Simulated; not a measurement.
# SrTe: band gap against strain

SrTe (rock salt, Fm-3m, 37.917 Å³/atom at rest) under an equal strain ε in the (001) plane with the normal axis free, as in a coherent film. PBE in a plane-wave DFT program (PAW, default set), 420 eV, 9×9×9 Γ-centred mesh, Fermi-Dirac smearing 0.05 eV; ions are relaxed within the symmetry of each cell. Gaps are the smallest over the k-mesh and a band path, without spin-orbit coupling; in all rows the valence edge lies at Γ and the conduction edge at about 0.9 Å⁻¹ from Γ.

Here s stands for strain and Eg for gap.

| strain (%) | gap (eV) |
|---|---|
| 0.00 | 1.78 |
| 0.50 | 1.80 |
| 1.00 | 1.82 |
| 1.50 | 1.83 |
| 3.00 | ? |

Fit Eg of the 4 rows that show it with a straight line. Means: s 0.75000, Eg 1.808. About the means, the sum of products is 0.042500 and the sum of squares of s is 1.2500; the slope is their ratio. Least squares gives Eg = 1.782 + 0.0340·s. Residuals (row less fit): -0.002, 0.001, 0.004, -0.003; standard error 0.004 (degrees of freedom: 2). Over these rows the gap moves by 3.4 ± 0.3 eV per unit strain.

**Question.** What does the fit predict for Eg at s = 3.00, and how far is the calculated value from it?

**Answer.** Eg = 1.782 + 0.0340 × 3.0 = 1.884 eV. The calculation gives 1.88 eV, which the fit meets to the printed digits. The row lies outside the fitted rows, so this is an extrapolation. The fitted rows scatter only by rounding.

Spin-orbit coupling is left out, which can shift this property for SrTe. Rows are the converged runs of the series near zero and its far end; series whose fitted rows scatter by over a few per cent of the range, as at a crossing or softening among them, aren't shown in this form. Most that stay on the fit to the last digits aren't either.
